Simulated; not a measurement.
**BaAg2GeS4, response to strain**

The parent structure is BaAg₂GeS₄ (space group I-42m, No. 121; a = 6.726 Å, c = 8.050 Å).

Strains are applied to the cell and any free atomic positions relax.

Calculations: Kohn–Sham DFT with the PBEsol functional, run with PAW and 420 eV plane waves, no SOC.

Notes on the quantities. energy relative to the base: free energy F.

```json
[
 {"isotropic strain (%)": "0", "energy relative to the base (meV/atom)": "0.0"},
 {"isotropic strain (%)": "0.75", "energy relative to the base (meV/atom)": "2.1"},
 {"isotropic strain (%)": "1.5", "energy relative to the base (meV/atom)": "8.0"},
 {"isotropic strain (%)": "2.25", "energy relative to the base (meV/atom)": "?"},
 {"isotropic strain (%)": "3", "energy relative to the base (meV/atom)": "30.2"}
]
```

Problem. Fit ΔE = Aε² + Bε³ (ε in %) to the rows shown and predict the withheld row.

Solution. Least squares on the printed values gives A = 3.77 and B = -0.14 meV/atom (largest residual 0.0 meV/atom); this predicts 17.5 meV/atom, and the run gives 17.5 meV/atom, in agreement.

No phonon test of stability was made.
